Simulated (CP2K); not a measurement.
## Several settings converged on PbTe (I4mm, 2 atoms in the cell)

```yaml
crystal:
  lattice:
    - [4.55421, 0.00000, 0.00000]
    - [2.27710, 3.94406, 0.00000]
    - [2.27710, 1.31469, 3.71849]
  atoms:
    - { symbol: Te, position: [0.50776, 0.50776, 0.49224] }
    - { symbol: Pb, position: [0.00000, 0.00000, 0.00000] }
```

Base method: PBE, GPW, DZVP-MOLOPT-SR-GTH basis, GTH-PBE potentials (GTH_POTENTIALS) (CP2K).

Base settings: CUTOFF = 400 Ry; REL_CUTOFF = 50 Ry; SMEAR/METHOD = FERMI_DIRAC; ELECTRONIC_TEMPERATURE = 580.23 K; KPOINTS/SCHEME = MONKHORST-PACK 3 3 3; XC_FUNCTIONAL = PBE; Te/BASIS_SET = DZVP-MOLOPT-SR-GTH-q6; Te/POTENTIAL = GTH-PBE-q6; Pb/BASIS_SET = DZVP-MOLOPT-SR-GTH-q4; Pb/POTENTIAL = GTH-PBE-q4.

**The setting basis**

Level: DFT PBE, GPW, GTH-PBE potentials, taken from GTH_POTENTIALS for the MOLOPT-SR sets and from POTENTIAL_UZH for the MOLOPT-PBE sets. Steps between the two families therefore change the potential file as well as the basis, and their differences aren't those of basis size alone.

Moved along: ADDED_MOS, Te/BASIS_SET, Pb/BASIS_SET.

The second cell is the first with its lattice scaled by 0.98.

The mesh stays at the base's, so the ladder's end is converged at best in this setting alone.

The sets are ordered by size and need not be nested.

The 3 × 3 × 3 mesh misses the L point, where the band edges of rock-salt PbTe lie, so the gap on the mesh is far larger than the true PBE gap and only shows the effect of the setting.

Only quantities that move along the ladder and can be compared are tabulated.

```csv
basis (functions),energy of the compressed cell less the first (meV/atom),pressure (GPa),largest difference of a force vector from the last step's (eV/Å),gap on the mesh (eV)
SZV-MOLOPT-SR-GTH-q4; SZV-MOLOPT-SR-GTH-q6 (8),88.23,5.02,0.037,2.226
DZVP-MOLOPT-PBE-GTH-q4; DZVP-MOLOPT-PBE-GTH-q6 (26),57.71,2.95,0.011,1.907
DZVP-MOLOPT-SR-GTH-q4; DZVP-MOLOPT-SR-GTH-q6 (26),52.30,2.58,0.018,1.889
TZVP-MOLOPT-PBE-GTH-q4; TZVP-MOLOPT-PBE-GTH-q6 (34),60.29,3.15,0.000,1.870
TZVP-MOLOPT-SR-GTH-q4; TZVP-MOLOPT-SR-GTH-q6 (34),51.77,2.55,0.015,1.916
TZV2P-MOLOPT-SR-GTH-q4; TZV2P-MOLOPT-SR-GTH-q6 (44),51.07,2.51,0.015,1.899
TZV2P-MOLOPT-PBE-GTH-q4; TZV2P-MOLOPT-PBE-GTH-q6 (58),56.36,2.87,0.000,1.837
```

Coarsest basis (functions) that holds the forces within 0.02 eV/Å: not settled: the last two steps still differ by 0.015 eV/Å, over half the tolerance, so the ladder does not show it.

Coarsest basis (functions) that holds the pressure within 1 GPa of the last step, with all finer ones: DZVP-MOLOPT-PBE-GTH-q4; DZVP-MOLOPT-PBE-GTH-q6 (26); the step before is off by 2.2 GPa.

Coarsest basis (functions) that holds the energy of the compressed cell less the first within 2 meV/atom: not settled: the last two steps still differ by 5.3 meV/atom, over half the tolerance, so the ladder does not show it.

**The setting rel cutoff**

The mesh stays at the base's, so the ladder's end is converged at best in this setting alone.

Only quantities that move along the ladder and can be compared are tabulated.

```csv
REL_CUTOFF,free energy less the last step's (meV/atom),pressure (GPa),largest difference of a force vector from the last step's (eV/Å)
10 Ry,-35.42,3.22,0.054
20 Ry,-0.42,2.60,0.000
30 Ry,0.00,2.58,0.000
40 Ry,0.00,2.58,0.000
50 Ry,0.00,2.58,0.000
60 Ry,0.00,2.58,0.000
80 Ry,0.00,2.58,0.000
100 Ry,0.00,2.58,0.000
```

Coarsest REL_CUTOFF that holds the free energy within 5 meV/atom of the last step, with all finer ones: 20 Ry; the step before is off by 35 meV/atom.

Coarsest REL_CUTOFF that holds the forces within 0.01 eV/Å of the last step, with all finer ones: 20 Ry; the step before is off by 0.054 eV/Å.

Coarsest REL_CUTOFF that holds the pressure within 0.5 GPa of the last step, with all finer ones: 20 Ry; the step before is off by 0.64 GPa.

On the base run: the starting cell has typed, rounded lattice constants, without a prior relaxation at this level. Its lattice was rescaled by up to half a per cent. One atom was moved a little off its site on purpose. Spin-orbit coupling is off. Values carry the incompleteness of an atom-centred basis.
